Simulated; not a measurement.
Defect migration in wurtzite AlN: N vacancy, charge state +3. The step: a nearby N atom hops onto the vacant site; the atom moves 3.12 Å along (0.00, 1.00, 0.00) of the unit cell; the moving atom starts with neighbours Al at 1.82, 2 Al at 1.91, Al at 1.94 Å and ends with Al at 1.82, 2 Al at 1.91, Al at 1.94 Å. DFT values are from the program (plane-wave PAW, 420 eV unless said) in a cell of 72 host sites, spin-restricted, static, with no finite-size correction. The charge state is imposed; whether it is stable for some Fermi level was not computed. Forms of the defect that were not tried may lie lower. For the PBE band: the program found a first-order saddle point.

| Level | Forward barrier (eV) | Cost of the band or of the saddle's single point |
|---|---|---|
| CHGNet universal potential (has no charge state), its own band | 2.11 | - |
| PBE, the Γ point alone, band relaxed | 2.92 | about 7 core-minutes (a rough figure) |
| PBE, a 2×2×2 k-point mesh shifted by half a step along c, same geometries | 3.04 | roughly 40 core-seconds |
| r2SCAN at 500 eV, the Γ point alone, same geometries | 3.34 | very roughly 29 core-seconds |

At the Γ point alone and the same geometries, HSE06 less PBE is +0.42 eV for this barrier.

The program is a quantum-chemistry and plane-wave code.
